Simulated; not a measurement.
Point defect C interstitial in diamond

All values below come from HSE06 on PBE geometries, PAW (plane waves to 420 eV). A supercell of 216 sites (3×3×3 repeats of a cell of 8 atoms) was used; the energies come from a Γ-point sampling of its zone. Site at the start: void with 4C nearest. Finite-size and sampling errors can reach tenths of an eV here. Spin–orbit coupling is left out. Each state is the lowest found from its start.

The name describes the start; the neighbours show where the atoms ended.

| charge | moment (μB) | point group | largest move off a lattice site (Å) | neighbours of the last C atom of the defect at the end (Å) |
|---|---|---|---|---|
| +2 | 0.0 | D2d | 0.65 | C 1.29, C 1.41, C 1.41 |
| +1 | 1.0 | D2 | 0.64 | C 1.29, C 1.42, C 1.42 |
| 0 | 0 in all, 0.27 on one atom | D2d | 0.65 | C 1.30, C 1.42, C 1.42 |
| −1 | 1.0 | D2 | 0.65 | C 1.30, C 1.41, C 1.41 |

Point groups are those of the whole cell at tolerances of 0.03 and 0.1 Å ("near" where only the looser one holds); none is given for unsettled states.

Starting moments that weren't kept: charge +2 began with 2 μB and ended with 0.0; charge 0 began with 2 μB and ended with 0.0.
